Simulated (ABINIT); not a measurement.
**Several settings converged on Zr (P6_3/mmc, 2 atoms in the cell)**

```xyz
2
Lattice="1.6231 -2.8112 0.0000 1.6231 2.8112 0.0000 0.0000 0.0000 5.1757" Properties=species:S:1:pos:R:3 pbc="T T T"
Zr     1.6231     0.9371     1.2939
Zr     1.6231    -0.9371     3.8818
```

Base method: PBE, norm-conserving pseudopotentials (PseudoDojo nc-sr-05 PBE standard) (plane waves; ABINIT).

Base settings: pseudos = [Zr.upf]; ecut = 898 eV; ixc = 11; occopt = 7; tsmear = 0.00367493 Ha; ngkpt = 5 5 3; nshiftk = 1; shiftk = 0 0 0; potentials = PseudoDojo nc-sr-05 PBE standard; nband = 17.

Core times come from one kind of shared machine, to one figure; runs under 30 s give none.

**Zone-centre phonons against the mesh**

In this ladder: tolvrs = default; prtwf = default; prtden = default; istwfk = *1; tolvrs1 = 1e-16; ndtset = 2; prtwf1 = 1; getwfk2 = 1; kptopt2 = 2.

Frequencies are those of the unrelaxed cell, without the LO-TO term of polar crystals.

Only quantities that move along the ladder and can be compared are tabulated.

| ngkpt | highest zone-centre frequency (cm⁻¹) | core time / last (rough) |
|---|---|---|
| 3 3 2 | 83.5 | 0.1 |
| 4 4 2 | 167.1 | 0.2 |
| 5 5 3 | 168.1 | 0.2 |
| 6 6 3 | 140.4 | 0.3 |
| 7 7 4 | 124.5 | 0.6 |
| 9 9 5 | 144.2 | 1 |

Coarsest ngkpt that holds the highest zone-centre frequency within 10 cm⁻¹: not settled: the last two steps still differ by 20 cm⁻¹, over half the tolerance, so the ladder does not show it.

Two neighbours can agree and both be off: 4 4 2 and 5 5 3 differ by 0.9 cm⁻¹ in the highest zone-centre frequency, yet lie about 24 cm⁻¹ from the last step.

**The force threshold of a relaxation**

On Zr (P-3m1, 2 atoms in the cell): one atom moved by 0.15 angstrom.

In this ladder: kptopt = 2; ionmov = 2; ntime = 40.

The mesh stays at the base's, so the ladder's end is converged at best in this setting alone.

Only quantities that move along the ladder and can be compared are tabulated.

| tolmxf | free energy less the last step's (meV/atom) | largest force left (eV/Å) | relaxation steps | core time / last (rough) |
|---|---|---|---|---|
| 0.00389 Ha/bohr | 0.13 | 0.0486 | 3 | 0.6 |
| 0.00194 Ha/bohr | 0.13 | 0.0486 | 3 | 0.6 |
| 0.000972 Ha/bohr | 0.13 | 0.0486 | 3 | 0.6 |
| 0.000583 Ha/bohr | 0.01 | 0.0112 | 4 | 0.8 |
| 0.000389 Ha/bohr | 0.01 | 0.0112 | 4 | 0.8 |
| 0.000194 Ha/bohr | 0.00 | 0.0000 | 5 | 1.0 |
| 9.72e-05 Ha/bohr | 0.00 | 0.0000 | 5 | 1.0 |
| 1.94e-05 Ha/bohr | 0.00 | 0.0000 | 5 | 1 |

Coarsest tolmxf that holds the largest force left within 0.005 eV/Å of the last step, with all finer ones: 0.000194 Ha/bohr; the step before is off by 0.011 eV/Å.

Coarsest tolmxf that holds the free energy within 0.05 meV/atom of the last step, with all finer ones: 0.000583 Ha/bohr; the step before is off by 0.13 meV/atom.

On the base run: the starting cell has typed, rounded lattice constants, without a prior relaxation at this level. Its lattice was rescaled by up to half a per cent. Without a gap this mesh is coarse (it stands for a supercell whose shortest vector is 16 Å).
